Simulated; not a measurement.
Formation energy of the localised charge states of Mo_Al in wurtzite AlN (start: the Al site; 96-site cell, 2×2×2 shifted sampling) against the Fermi level, N-rich (Δμ(Al) = -2.74 eV, Δμ(Mo) = -0.80 eV, bounded by MoN (P6_3mc); only phases computed here count, gases as isolated molecules at 0 K). These are PBE, PAW (plane waves to 420 eV) values and carry that method's errors.

Charges with a result: +2, +1, 0, −1. Others weren't obtained, and one of them could lie lower, also by skipping a charge.

Set-up: 96-site cell; 2×2×2 shifted k-points; host gap 4.03 eV; charged states image-corrected; corrections reach 1.3 eV, so highly charged states may be off by several tenths; flagged in the runs: a host whose relaxation on this sampling wasn't shown to rest, a strain field that reaches the edge of the cell.

```csv
E_F − E_VBM (eV),q = +2,q = +1,q = 0,q = −1
0.00,-0.42,0.72,3.61,7.12
0.50,0.59,1.23,3.61,6.62
1.01,1.60,1.73,3.61,6.12
1.51,2.61,2.24,3.61,5.61
2.02,3.62,2.74,3.61,5.11
2.52,4.63,3.24,3.61,4.60
3.03,5.64,3.75,3.61,4.10
3.53,6.64,4.25,3.61,3.59
4.03,7.65,4.76,3.61,3.09
```

Crossings of the lowest lines: (+2/+1) at 1.14 eV; (+1/0) at 2.89 eV; (0/−1) at 3.51 eV.
